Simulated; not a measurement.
**What uniaxial strain ε_xx = −3.41 % does to HfC**

Consider HfC in the rock salt structure (space group Fm-3m, No. 225; a = 4.6514 Å; relaxed with 0.1 eV smearing). Axes: x, y, z lie along the cube axes.

Now apply this change: uniaxial strain ε_xx = −3.41 %, all other strain components held at zero; the atoms relax in the strained cell.

The values are results of PBE, spin-orbit coupling left out, not measurements. Γ-centred 21×21×21 mesh, Fermi–Dirac width 0.1 eV.

```tsv
quantity	base	changed	shift
volume per atom	12.58 Å³	12.15 Å³	-0.43 Å³
shortest interatomic distance	2.326 Å	2.246 Å	-0.079 Å
energy relative to the base (free energy F)	0 meV/atom	+26 meV/atom	+26 meV/atom
pressure (mean of the normal stresses)	0.0 GPa	9.3 GPa	+9.3 GPa
band gap	zero	zero	–
stress (xx, yy, zz, yz, xz, xy; compression positive)	–	(20.4, 3.7, 3.7, 0.0, 0.0, 0.0) GPa	–
```

Relaxations started from symmetric cells, and stability against distortions was not tested. All final runs are without spin polarisation.
